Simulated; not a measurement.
Habitual settings against a tight run: MnSi (P2_13, 8 atoms in the cell)

Self-consistent single point.

```
MnSi
1.0
    4.43896     0.00000     0.00000
    0.00000     4.43896     0.00000
    0.00000     0.00000     4.43896
Mn Si
4 4
Direct
  0.36354   0.13646   0.86354
  0.13646   0.86354   0.36354
  0.86354   0.36354   0.13646
  0.63646   0.63646   0.63646
  0.65422   0.84578   0.15422
  0.84578   0.15422   0.65422
  0.15422   0.65422   0.84578
  0.34578   0.34578   0.34578
```
Moments meant for the start (each program seeds them in its own way; μB, in the order of the atoms Mn Mn Mn Mn Si Si Si Si): 4.0 4.0 4.0 4.0 0.0 0.0 0.0 0.0.

Level of theory: PBE, harder PAW files (source: dft) (plane waves).

Base settings: basis.ecutwfc = 720 eV; kpoints.mp_grid.grid = 8 8 8; kpoints.mp_grid.shift = 0.5 0.5 0.5; hamiltonian.xc = pbe; hamiltonian.pseudopotentials = {kind: paw, source: dft}; magnetization.spin_polarized = true; scf.occupations.method = fermi_dirac; scf.occupations.width = 0.1 eV.

Tight run (finer mesh or higher cutoff; not a proven limit): basis.ecutwfc: 720 eV → 1010 eV; kpoints.mp_grid.grid: 8 8 8 → 11 11 11; scf.convergence.dr2_threshold: default (1e-07 eV) → 1e-09 eV. It gave Fermi level (on the code's own zero) 17.61 eV; pressure 12.34 GPa; largest force (vector length) 0.234 eV/Å; size of the cell's spin moment 3.38 μB.

Quick runs, as changes from the base:
- A: the base itself
- B: basis.ecutwfc: 720 eV → 575 eV; kpoints.mp_grid.grid: 8 8 8 → 2 2 2; hamiltonian.xc: pbe → lda; scf.occupations.method: fermi_dirac → cold; scf.occupations.width: 0.1 eV → 0.5 eV [LDA (PW92)]

† marks runs with another functional, U, potentials or spin treatment: their distance from the tight run is not a convergence error alone.

The count of work is k-points × plane waves × bands × iterations; it is no time. 

Pressures in the table are the program's without its Pulay estimate, at a fixed set of plane waves; the tight run's value above holds the estimate.

The starting cell comes from a database of computed structures (which also holds hypothetical and non-ambient phases and stackings), without a prior relaxation at this level. Its lattice was rescaled by a random factor within 2.5 % of one. The moments shrank to a small part of their start, a low-spin state that need not be the lowest. In the base run, with a pressure of about 12 GPa the cell is away from its equilibrium volume at this level.

```
run  pressure less tight (GPa)  largest miss in a force vector (eV/Å)  size of the net moment less tight (μB/atom)  count of work / tight
---  -------------------------  -------------------------------------  -------------------------------------------  ---------------------
A                        -0.03                                  0.000                                         0.00                   0.17
B†                      -13.76                                  0.099                                         0.10                  0.011
```

Left out of this page: 4 runs of the series outside the window shown, repeating another row's setting, or not comparable.

Keys are those of the program.
